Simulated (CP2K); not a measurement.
Worked example: self-consistent single point of a (110) slab of PbSe (cut from a parent of space group no. 225; 8 atoms in the cell) in CP2K.

Computed with PBE, GPW, TZVP-MOLOPT-SR-GTH basis, GTH-PBE potentials (GTH_POTENTIALS) run with CP2K.

The change in words: vacuum of 10 angstrom (first run: 14 Å); SURFACE_DIPOLE_CORRECTION: default → T. Reference geometry:
```
PbSe
1.0
    6.10164     0.00000     0.00000
    0.00000     4.31451     0.00000
    0.00000     0.00000    20.47182
Pb Se
4 4
Direct
  0.00000   0.25000   0.44731
  0.50000   0.75000   0.34193
  0.00000   0.25000   0.65807
  0.50000   0.75000   0.55269
  0.00000   0.75000   0.34193
  0.50000   0.25000   0.44731
  0.00000   0.75000   0.55269
  0.50000   0.25000   0.65807
```

Reference input (self-consistent single point, DFT PBE, GPW, TZVP-MOLOPT-SR-GTH basis, GTH-PBE potentials (GTH_POTENTIALS)): CUTOFF = 400 Ry; REL_CUTOFF = 40 Ry; SMEAR/METHOD = FERMI_DIRAC; ELECTRONIC_TEMPERATURE = 116.05 K; KPOINTS/SCHEME = MONKHORST-PACK 2 3 1; GAMMA_CENTERED = T; XC_FUNCTIONAL = PBE; Pb/BASIS_SET = TZVP-MOLOPT-SR-GTH; Pb/POTENTIAL = GTH-PBE-q4; Se/BASIS_SET = TZVP-MOLOPT-SR-GTH; Se/POTENTIAL = GTH-PBE-q6; METHOD = GPW. This run's input differs from it in these lines:

```diff
@@ -11,2 +11,4 @@
     POTENTIAL_FILE_NAME GTH_POTENTIALS
+    SURFACE_DIPOLE_CORRECTION T
+    SURF_DIP_DIR Z
     &QS
@@ -63,3 +65,3 @@
     &CELL
-      ABC 6.10164000 4.31451100 20.47181700
+      ABC 6.10164000 4.31451100 16.47179600
       ALPHA_BETA_GAMMA 90.00000000 90.00000000 90.00000000
@@ -69,10 +71,10 @@
       SCALED
-      Pb       0.00000000     0.25000000     0.44731300
-      Pb       0.50000000     0.75000000     0.34193400
-      Pb       0.00000000     0.25000000     0.65806600
-      Pb       0.50000000     0.75000000     0.55269200
-      Se       0.00000000     0.75000000     0.34193400
-      Se       0.50000000     0.25000000     0.44731300
-      Se       0.00000000     0.75000000     0.55269200
-      Se       0.50000000     0.25000000     0.65806600
+      Pb       0.00000000     0.25000000     0.43451800
+      Pb       0.50000000     0.75000000     0.30354900
+      Pb       0.00000000     0.25000000     0.69645100
+      Pb       0.50000000     0.75000000     0.56548800
+      Se       0.00000000     0.75000000     0.30354900
+      Se       0.50000000     0.25000000     0.43451800
+      Se       0.00000000     0.75000000     0.56548800
+      Se       0.50000000     0.25000000     0.69645100
     &END COORD
```

Output (repeated stretches shortened):

```
 SCF WAVEFUNCTION OPTIMIZATION

  Step     Update method      Time    Convergence         Total energy    Change
     1 NoMix/Diag. 0.40E+00      -     1.82912754       -52.0345354517 -5.20E+01

 *******************************************************************************
 *   ___                                                                       *
 *  /   \                                                                      *
 * [ABORT]                                                                     *
 *  \___/       Dipole correction needs more vacuum space above the surface    *
   [... lines left out ...]
 * / \                                                    surface_dipole.F:207 *
 *******************************************************************************

 ===== Routine Calling Stack =====

            9 calc_dipsurf_potential
            8 qs_ks_build_kohn_sham_matrix
            7 rebuild_ks_matrix
            6 qs_ks_update_qs_env
            5 scf_env_do_scf_inner_loop
            4 scf_env_do_scf
            3 qs_energies
            2 qs_forces
            1 CP2K
Abort(1) on node 0 (rank 0 in comm 0): application called MPI_Abort(MPI_COMM_WORLD, 1) - process 0
```

The program stopped with an error at about iteration 1. 

The starting cell has typed, rounded lattice constants, without a prior relaxation at this level. The slab is cut from that crystal, and its faces are unrelaxed. Its lattice was rescaled by up to half a per cent. Values carry the incompleteness of an atom-centred basis.
